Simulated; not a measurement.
Starting geometry of a relaxation of a model of amorphous As20Se28I2, as a machine-learned potential (CHGNet) left it. It is a model cell: composition and target density (4.52 g/cm³) were chosen by hand, and all elements were melted together. The cell was widened while hot and not brought back all the way, so it starts less dense than the target, and part of any shrinkage makes up for that.

```
CELL_PARAMETERS angstrom
     11.76804     0.00000     0.00000
      0.00000    11.76804     0.00000
      0.00000     0.00000    11.76804
ATOMIC_POSITIONS crystal
  As 0.34539 0.63161 0.12785
  As 0.90353 0.42023 0.13751
  As 0.77937 0.10798 0.04800
  As 0.37349 0.09721 0.46604
  As 0.23302 0.53463 0.69498
  As 0.91741 0.95748 0.29952
  As 0.94285 0.75592 0.65456
  As 0.63586 0.26280 0.79340
  As 0.43535 0.72703 0.80533
  As 0.75764 0.72758 0.13288
  As 0.18067 0.86710 0.64671
  As 0.65716 0.15198 0.39072
  As 0.85851 0.31975 0.59009
  As 0.17751 0.98596 0.22836
  As 0.59103 0.50334 0.30135
  As 0.19356 0.44244 0.23388
  As 0.68252 0.92944 0.77618
  As 0.27358 0.01859 0.93455
  As 0.21105 0.25545 0.86603
  As 0.11735 0.29378 0.65122
  Se 0.84740 0.93267 0.63990
  Se 0.56521 0.03516 0.53072
  Se 0.63773 0.73174 0.75535
  Se 0.98775 0.45504 0.68742
  Se 0.08622 0.78319 0.80622
  Se 0.34592 0.72553 0.61376
  Se 0.73160 0.65000 0.32011
  Se 0.08818 0.09338 0.89056
  Se 0.39923 0.51958 0.81114
  Se 0.82641 0.20820 0.77551
  Se 0.82079 0.56719 0.02012
  Se 0.28438 0.11865 0.12119
  Se 0.46525 0.21499 0.32826
  Se 0.20013 0.49975 0.04042
  Se 0.07162 0.78856 0.49288
  Se 0.79639 0.92600 0.95147
  Se 0.69983 0.00666 0.24302
  Se 0.74079 0.35235 0.25394
  Se 0.99624 0.20658 0.49520
  Se 0.52249 0.52249 0.11057
  Se 0.95700 0.80629 0.16886
  Se 0.30450 0.59346 0.32564
  Se 0.37407 0.15781 0.79907
  Se 0.27221 0.39494 0.55104
  Se 0.33309 0.92880 0.35704
  Se 0.98271 0.11718 0.19690
  Se 0.59853 0.17304 0.97409
  Se 0.00455 0.51910 0.28253
  I  0.45818 0.84773 0.02823
  I  0.61546 0.40475 0.58841
```

Computed with PBE-D3(BJ), scalar-relativistic without spin-orbit coupling, PAW (unnamed code default set, large-core I and Se) (plane waves to 420 eV). Sampling: one k-point at (1/4, 1/4, 1/4); Fermi-Dirac width 0.05 eV; no spin polarisation. The cell may change its volume and shape.

Neighbours within As-As 2.86 Å, As-Se 2.80 Å, As-I 3.10 Å, Se-Se 2.76 Å, Se-I 3.11 Å, I-I 3.34 Å count as bonded.

What does the relaxation do?

The energy falls by 125 meV/atom in 31 steps, and the largest force component goes from 1.24 to 0.029 eV/Å. The run converged. The volume changes by -15.6 %, to 1375.3 Å³ (the energy change holds a step of up to some meV/atom where a fresh plane-wave basis is taken at the new cell). Stress components of up to 0.0 GPa stay. Mean coordination at one set of cut-offs (metal atoms count anions alone where O, N, F or Cl are present): As 3.20 to 3.20, Se 2.07 to 2.07, I 2.00 to 1.00.

How do the atoms move (Å, apart from the cell's own change and a common shift)?


```json
[
 {"atom": "Se43", "dx": "-0.48", "dy": "-1.35", "dz": "-0.07"},
 {"atom": "Se34", "dx": "0.33", "dy": "-1.19", "dz": "0.66"},
 {"atom": "Se22", "dx": "-0.19", "dy": "1.05", "dz": "0.85"},
 {"atom": "As4", "dx": "-0.12", "dy": "1.16", "dz": "0.30"},
 {"atom": "Se46", "dx": "-0.02", "dy": "-0.46", "dz": "1.05"},
 {"atom": "As16", "dx": "0.46", "dy": "-0.33", "dz": "0.95"},
 {"atom": "I50", "dx": "0.01", "dy": "1.05", "dz": "-0.17"},
 {"atom": "As18", "dx": "-0.92", "dy": "-0.47", "dz": "0.23"},
 {"atom": "As6", "dx": "-0.75", "dy": "-0.61", "dz": "0.07"},
 {"atom": "I49", "dx": "-0.29", "dy": "-0.27", "dz": "0.82"},
 {"atom": "As11", "dx": "0.24", "dy": "0.38", "dz": "-0.79"},
 {"atom": "As2", "dx": "0.82", "dy": "-0.31", "dz": "0.19"},
 {"atom": "As5", "dx": "-0.36", "dy": "0.82", "dz": "-0.07"},
 {"atom": "Se24", "dx": "0.43", "dy": "0.24", "dz": "0.68"},
 {"atom": "As13", "dx": "-0.31", "dy": "0.20", "dz": "-0.73"},
 {"atom": "Se26", "dx": "0.53", "dy": "0.58", "dz": "-0.20"},
 {"atom": "As12", "dx": "0.58", "dy": "0.55", "dz": "0.03"},
 {"atom": "Se29", "dx": "-0.38", "dy": "0.59", "dz": "0.36"},
 {"atom": "Se31", "dx": "0.67", "dy": "-0.39", "dz": "-0.06"},
 {"atom": "Se30", "dx": "-0.23", "dy": "0.30", "dz": "-0.65"},
 {"atom": "Se28", "dx": "-0.62", "dy": "0.25", "dz": "-0.25"},
 {"atom": "Se44", "dx": "0.59", "dy": "0.11", "dz": "0.32"},
 {"atom": "Se45", "dx": "-0.03", "dy": "0.48", "dz": "0.49"},
 {"atom": "As8", "dx": "-0.57", "dy": "0.07", "dz": "-0.37"},
 {"atom": "Se37", "dx": "-0.36", "dy": "-0.12", "dz": "-0.51"},
 {"atom": "Se48", "dx": "0.12", "dy": "-0.26", "dz": "0.56"},
 {"atom": "Se38", "dx": "0.06", "dy": "-0.36", "dz": "-0.48"},
 {"atom": "Se36", "dx": "0.52", "dy": "-0.02", "dz": "-0.23"},
 {"atom": "As1", "dx": "-0.20", "dy": "-0.36", "dz": "-0.35"},
 {"atom": "Se40", "dx": "0.20", "dy": "-0.12", "dz": "-0.48"},
 {"atom": "Se47", "dx": "-0.30", "dy": "-0.28", "dz": "-0.31"},
 {"atom": "As9", "dx": "-0.09", "dy": "0.50", "dz": "0.07"},
 {"atom": "Se33", "dx": "0.27", "dy": "0.43", "dz": "-0.04"},
 {"atom": "Se23", "dx": "0.16", "dy": "-0.08", "dz": "0.48"},
 {"atom": "As7", "dx": "-0.31", "dy": "-0.08", "dz": "-0.39"},
 {"atom": "As10", "dx": "0.11", "dy": "-0.36", "dz": "-0.30"},
 {"atom": "Se21", "dx": "-0.25", "dy": "0.12", "dz": "-0.37"},
 {"atom": "As19", "dx": "0.05", "dy": "-0.31", "dz": "-0.33"},
 {"atom": "Se39", "dx": "0.43", "dy": "-0.09", "dz": "0.06"},
 {"atom": "Se35", "dx": "0.03", "dy": "-0.24", "dz": "-0.34"},
 {"atom": "Se42", "dx": "0.39", "dy": "0.05", "dz": "-0.03"},
 {"atom": "Se25", "dx": "-0.19", "dy": "-0.21", "dz": "-0.26"},
 {"atom": "As14", "dx": "0.00", "dy": "-0.32", "dz": "0.12"},
 {"atom": "As20", "dx": "0.21", "dy": "0.25", "dz": "-0.03"},
 {"atom": "Se32", "dx": "-0.27", "dy": "-0.14", "dz": "-0.10"},
 {"atom": "As15", "dx": "-0.09", "dy": "-0.17", "dz": "-0.22"},
 {"atom": "Se41", "dx": "0.10", "dy": "-0.16", "dz": "-0.10"},
 {"atom": "Se27", "dx": "0.03", "dy": "-0.10", "dz": "-0.08"},
 {"atom": "As3", "dx": "-0.04", "dy": "-0.06", "dz": "-0.07"},
 {"atom": "As17", "dx": "0.01", "dy": "0.04", "dz": "0.06"}
]
```
